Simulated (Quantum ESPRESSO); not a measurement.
# Worked example: self-consistent single point of KMgH₃ (Pm-3m, 5 atoms in the cell) in Quantum ESPRESSO

Computed with LDA (PZ), GBRV 1.5 ultrasoft (LDA) pseudopotentials (plane waves; Quantum ESPRESSO 7.5).

The input file:

```fortran
&control
 calculation = 'scf'
 prefix = 'run'
 outdir = './tmp/'
 pseudo_dir = './'
 tprnfor = .true.
 tstress = .true.
/
&system
 ibrav = 0
 nat = 5
 ntyp = 3
 ecutwfc = 40
 ecutrho = 200
 occupations = 'fixed'
 nbnd = 17
/
&electrons
 conv_thr = 1.0d-9
 mixing_beta = 0.4
/
ATOMIC_SPECIES
K     39.0983  k_lda_v1.4.uspp.F.UPF
Mg    24.3050  mg_lda_v1.4.uspp.F.UPF
H      1.0080  h_lda_v1.4.uspp.F.UPF
CELL_PARAMETERS angstrom
   3.96816000     0.00000000     0.00000000
   0.00000000     3.96816000     0.00000000
   0.00000000     0.00000000     3.96816000
ATOMIC_POSITIONS angstrom
K     0.00000000    0.00000000    0.00000000
Mg    1.98408000    1.98408000    1.98408000
H     1.98408000    0.00000000    1.98408000
H     0.00000000    1.98408000    1.98408000
H     1.98408000    1.98408000    0.00000000
K_POINTS automatic
6 6 6  0 0 0
```

The program printed (abridged):

```
     Message from routine setup:
     using ibrav=0 with symmetry is DISCOURAGED, use correct ibrav instead
     G-vector sticks info
     --------------------
     sticks:   dense  smooth     PW     G-vecs:    dense   smooth      PW
     Sum         885     717    221                20005    14363    2517

     bravais-lattice index     =            0
     lattice parameter (alat)  =       7.4987  a.u.
     unit-cell volume          =     421.6617 (a.u.)^3
     number of atoms/cell      =            5
     number of atomic types    =            3
     number of electrons       =        22.00
     number of Kohn-Sham states=           17
     kinetic-energy cutoff     =      40.0000  Ry
     charge density cutoff     =     200.0000  Ry
     scf convergence threshold =      1.0E-09
     mixing beta               =       0.4000
     number of iterations used =            8  plain     mixing
     Exchange-correlation=  SLA  PZ   NOGX NOGC
                           (   1   1   0   0   0   0   0)

     crystal axes: (cart. coord. in units of alat)
               a(1) = (   1.000000   0.000000   0.000000 )
               a(2) = (   0.000000   1.000000   0.000000 )
               a(3) = (   0.000000   0.000000   1.000000 )

     reciprocal axes: (cart. coord. in units 2 pi/alat)
               b(1) = (  1.000000  0.000000  0.000000 )
               b(2) = (  0.000000  1.000000  0.000000 )
               b(3) = (  0.000000  0.000000  1.000000 )

     ./k_lda_v1.4.uspp.F.UPF
     Pseudo is Ultrasoft + core correction, Zval =  9.0
     Using radial grid of  841 points,  6 beta functions with:
     Q(r) pseudized with  6 coefficients,  rinner =    1.500   1.500   1.500
                                                       1.500   1.500

     ./mg_lda_v1.4.uspp.F.UPF
     Pseudo is Ultrasoft, Zval = 10.0
     Using radial grid of  821 points,  7 beta functions with:
     Q(r) pseudized with  8 coefficients,  rinner =    1.200   1.200   1.200
                                                       1.200   1.200

     ./h_lda_v1.4.uspp.F.UPF
     Pseudo is Ultrasoft, Zval =  1.0
     Using radial grid of  615 points,  2 beta functions with:
     Q(r) pseudized with  8 coefficients,  rinner =    0.700

     atomic species   valence    mass     pseudopotential
     K                 9.00    39.09830     K ( 1.00)
     Mg               10.00    24.30500     Mg( 1.00)
     H                 1.00     1.00800     H ( 1.00)

     48 Sym. Ops., with inversion, found

   Cartesian axes

     site n.     atom                  positions (alat units)
         1        K      tau(   1) = (   0.0000000   0.0000000   0.0000000  )
         2        Mg     tau(   2) = (   0.5000000   0.5000000   0.5000000  )
         3        H      tau(   3) = (   0.5000000   0.0000000   0.5000000  )
         4        H      tau(   4) = (   0.0000000   0.5000000   0.5000000  )
         5        H      tau(   5) = (   0.5000000   0.5000000   0.0000000  )

     number of k points=    20
                       cart. coord. in units 2pi/alat
        k(    1) = (   0.0000000   0.0000000   0.0000000), wk =   0.0092593
        k(    2) = (   0.0000000   0.0000000   0.1666667), wk =   0.0555556
        k(    3) = (   0.0000000   0.0000000   0.3333333), wk =   0.0555556
   [... 17 lines left out ...]

     Dense  grid:    20005 G-vectors     FFT dimensions: (  36,  36,  36)

     Smooth grid:    14363 G-vectors     FFT dimensions: (  32,  32,  32)

     Initial potential from superposition of free atoms

     starting charge      21.1970, renormalised to      22.0000

     Self-consistent Calculation

     iteration #  1     ecut=    40.00 Ry     beta= 0.40
     Davidson diagonalization with overlap
     ethr =  1.00E-02,  avg # of iterations =  9.5

     total energy              =    -185.55170977 Ry
     estimated scf accuracy    <       0.65931803 Ry

     iteration #  2     ecut=    40.00 Ry     beta= 0.40
     Davidson diagonalization with overlap
     ethr =  3.00E-03,  avg # of iterations =  2.0

     total energy              =    -185.57053856 Ry
     estimated scf accuracy    <       0.07892415 Ry

     iteration #  3     ecut=    40.00 Ry     beta= 0.40
     Davidson diagonalization with overlap
     ethr =  3.59E-04,  avg # of iterations =  5.8

     total energy              =    -185.58658654 Ry
     estimated scf accuracy    <       0.00264688 Ry

   [... 6 blocks of this kind left out ...]

     iteration # 10     ecut=    40.00 Ry     beta= 0.40
     Davidson diagonalization with overlap
     ethr =  7.29E-12,  avg # of iterations =  5.3

     total energy              =    -185.58771468 Ry
     estimated scf accuracy    <          2.8E-09 Ry

     iteration # 11     ecut=    40.00 Ry     beta= 0.40
     Davidson diagonalization with overlap
     ethr =  7.29E-12,  avg # of iterations =  2.0

     End of self-consistent calculation

          k = 0.0000 0.0000 0.0000 (  1791 PWs)   bands (ev):

   -70.3168 -37.7536 -37.7536 -37.7536 -25.4956  -9.1425  -9.1425  -9.1425
    -2.5474   2.6968   2.6968   8.8705   8.8705   8.8705  11.1829  11.1829
    12.0730

          k = 0.0000 0.0000 0.1667 (  1811 PWs)   bands (ev):

   -70.3168 -37.7541 -37.7536 -37.7536 -25.4917  -9.2228  -9.1366  -9.1366
    -2.2652   2.2510   2.8127   8.7428   8.7428   9.0394  10.4395  11.4628
    12.0871

   [... 18 blocks of this kind left out ...]

     highest occupied, lowest unoccupied level (ev):     3.2265    5.4208

!    total energy              =    -185.58771468 Ry
     estimated scf accuracy    <          6.5E-11 Ry

     The total energy is the sum of the following terms:
     one-electron contribution =    -128.88106122 Ry
     hartree contribution      =      65.02613696 Ry
     xc contribution           =     -27.43443438 Ry
     ewald contribution        =     -94.29835605 Ry

     convergence has been achieved in  11 iterations

     Forces acting on atoms (cartesian axes, Ry/au):

     atom    1 type  1   force =     0.00000000    0.00000000    0.00000000
   [... zero for the other atoms too ...]

     Total force =     0.000000     Total SCF correction =     0.000000

          total   stress  (Ry/bohr**3)                   (kbar)     P=      -22.35
  -0.00015196   0.00000000   0.00000000          -22.35        0.00        0.00
   0.00000000  -0.00015196   0.00000000            0.00      -22.35        0.00
   0.00000000   0.00000000  -0.00015196            0.00        0.00      -22.35

   JOB DONE.
```

The run converged in 11 iterations.

The starting cell comes from a database of computed structures (which also holds hypothetical and non-ambient phases and stackings), without a prior relaxation at this level. Its lattice was rescaled by up to half a per cent.
